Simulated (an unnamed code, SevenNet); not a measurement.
For L1₀ (CuAu-type) CoPt, the machine-learned potential SevenNet-0 (trained on PBE and PBE+U data) gives:

```
Item                             Result
------------------------------  -------
equilibrium lattice constant a  2.702 Å
lattice parameter c             3.720 Å
```

Task: What does r²SCAN (PAW; the unnamed code) give for the same quantities?

Result: 
- lattice constant a: 2.675 Å (decreases by 1.0 %)
- lattice parameter c: 3.732 Å (increases by 0.3 %)

For comparison: lattice constant a 2.694 Å (measured, temperature not stated, not corrected to a static lattice, P4/mmm two-atom cell, a_fct/√2; as tabulated in Karoui et al. (2013), arXiv:1204.5845); lattice parameter c 3.707 Å (measured, temperature not stated, not corrected to a static lattice; as tabulated in Karoui et al. (2013), arXiv:1204.5845).

Changes are worked out from the printed values.

Unless a cell is named, each level is at its own relaxed cell (SevenNet-0 13.58, r²SCAN 13.36 Å³/atom).

Levels without +SOC leave out spin–orbit coupling, which shifts energies and cells of such heavy elements.

Spin-polarised runs: r²SCAN (parallel moments).

The unnamed code's density-functional and Hartree–Fock values are scalar-relativistic unless marked +SOC, with PAW data made under PBE.
